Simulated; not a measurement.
Base system: GeS$_{2}$ in the 2H-MoS2 type structure (space group P6_3/mmc, No. 194; a = 3.382 Å, c = 10.391 Å; a hypothetical phase, not in the database extracts checked; layered, stacked along the Cartesian z axis).

Method: PBEsol-D3(BJ)/PAW, no spin-orbit coupling, earlier PAW set.

Before the change:

- Volume per atom: 17.16 Å³
- c/a ratio: 3.072
- Band gap: zero
- Gap character: absent

Now apply this change: every Ge is replaced by Mo; the structure is relaxed again.

Tabulated Pauling electronegativity and covalent radius: Ge 2.01, 1.20 Å; Mo 2.16, 1.54 Å.

Task: How does this affect the volume per atom?

Result: The volume per atom drops by 0.823 Å³ to 16.33 Å³.

Task: How does this affect the hole mass?

Result: The hole mass comes out as 1.1 mₑ along c, 0.50 mₑ across (at Γ).

Task: What does the calculation give for the c/a ratio after the change?

Result: The c/a ratio grows by 0.693 to 3.765.

Task: Predict the new band gap.

Result: The band gap goes from zero to 0.52 eV.

Task: How does this affect the gap character?

Result: The gap character becomes indirect, Γ → K–Γ (44 % along) (base: absent).

Effective masses come from finite differences of ±0.01 Å⁻¹. No phonon test of stability was made. All final runs are without spin polarisation. The cell of MoS2 changed shape markedly on relaxing, but it kept the space group P6_3/mmc and the 2H-MoS2 structure type.
